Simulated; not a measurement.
HfS2: thickness series

Consider HfS2 in the CdI2 type structure (space group P-3m1, No. 164; a = 3.630 Å, c = 5.879 Å; layered, stacked along the Cartesian z axis).

Free-standing slabs (3 atom(s) a layer) normal to the stacking axis with 15 Å of vacuum; in-plane cell relaxed.

Level of theory: r2SCAN+rVV10, PAW, 500 eV (without spin-orbit coupling).

Notes on the quantities. excess energy per area of both faces: slab less bulk energy over the cell's area: twice a surface energy; band gap: an upper bound: an edge found on the path is not a true extremum; the base alone.

```json
[
 {"variant": "base", "excess energy per area of both faces": "–", "band gap": "1.33 eV", "in-plane lattice parameter a": "3.630 Å", "thickness between the outermost nuclei": "–", "shortest interatomic distance": "2.542 Å"},
 {"variant": "1 layer", "excess energy per area of both faces": "0.29 J/m²", "band gap": "1.64 eV", "in-plane lattice parameter a": "3.635 Å", "thickness between the outermost nuclei": "2.87 Å", "shortest interatomic distance": "2.543 Å"},
 {"variant": "2 layers", "excess energy per area of both faces": "0.30 J/m²", "band gap": "1.56 eV", "in-plane lattice parameter a": "3.632 Å", "thickness between the outermost nuclei": "8.78 Å", "shortest interatomic distance": "2.542 Å"},
 {"variant": "3 layers", "excess energy per area of both faces": "0.31 J/m²", "band gap": "1.53 eV", "in-plane lattice parameter a": "3.631 Å", "thickness between the outermost nuclei": "14.65 Å", "shortest interatomic distance": "2.542 Å"},
 {"variant": "4 layers", "excess energy per area of both faces": "0.31 J/m²", "band gap": "1.50 eV", "in-plane lattice parameter a": "3.632 Å", "thickness between the outermost nuclei": "20.53 Å", "shortest interatomic distance": "2.542 Å"}
]
```

The excess energy carries the mismatch between the slab's and the bulk's meshes. Spin-orbit coupling, missing from the scalar runs, can matter with Hf. Stability against distortions was not tested.
